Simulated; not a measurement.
Start from LiH in the rock salt structure (space group Fm-3m, No. 225).

```
CELL_PARAMETERS angstrom
      0.00000     2.00373     2.00373
      2.00373     0.00000     2.00373
      2.00373     2.00373     0.00000
ATOMIC_POSITIONS crystal
  H  0.00000 0.00000 0.00000
  Li 0.50000 0.50000 0.50000
```

Cartesian axes are those of the cell as printed.

The values are results of PBE (PAW, no spin-orbit coupling), earlier PAW set, not measurements.

Now apply this change: the cell is compressed by 2.18 % along y with no lateral relaxation; the atoms relax in the strained cell.

### Question
Predict the stress tensor and what it implies for the stiffness.

### Answer
Stress of the strained cell less that of the base (GPa, compression positive):
```
   0.29    0.00    0.00
   0.00    1.99    0.00
   0.00    0.00    0.29
```

Then −Δσ_ii/ε with ε = -0.0218 gives secant stiffness values (nonlinear terms included at this strain): C22 ≈ 91 GPa, C12 ≈ 13 GPa and C23 ≈ 13 GPa.

Stability against distortions was not tested.
